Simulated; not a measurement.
Consider SnO (space group P4/nmm, No. 129; a = 3.769 Å, c = 4.557 Å; layered, stacked along the Cartesian z axis; relaxed with 0.1 eV smearing).

Structures relaxed with DFT with PBEsol-D3(BJ), PAW potentials and a 420 eV plane-wave cutoff, no SOC.

Base:

Simulated powder pattern, Cu Kα, λ = 1.54184 Å (kinematic, ideal powder, no thermal factors, no anomalous dispersion; the 10 strongest lines at most, above 2 %, up to 2θ = 90°):

| 2θ (°) | I/Imax (%) | hkl |
|---|---|---|
| 30.79 | 100 | (101) |
| 33.63 | 29 | (110) |
| 39.55 | 9.4 | (002) |
| 48.30 | 18 | (200) |
| 52.87 | 27 | (112) |
| 58.38 | 31 | (211) |
| 64.13 | 9.3 | (202) |
| 66.35 | 11 | (103) |
| 79.08 | 6.4 | (301) |
| 86.19 | 10 | (213) |

It is then changed as follows: an isotropic linear strain of −1.80 %; the atoms relax in the strained cell.

Q: How do the reflections move or split?

A: 
Simulated powder pattern, Cu Kα, λ = 1.54184 Å (kinematic, ideal powder, no thermal factors, no anomalous dispersion; the 10 strongest lines at most, above 2 %, up to 2θ = 90°):

```tsv
2θ (°)	I/Imax (%)	hkl
31.37	100	(101)
34.27	29	(110)
40.31	9.2	(002)
49.24	18	(200)
53.91	26	(112)
59.56	31	(211)
65.45	9.0	(202)
67.73	10.0	(103)
80.82	6.3	(301)
88.18	10.0	(213)
```

The indices refer to the base's conventional cell; one index is shown for lines that coincide.

Whether these cells are dynamically stable was not tested. All final runs are without spin polarisation.
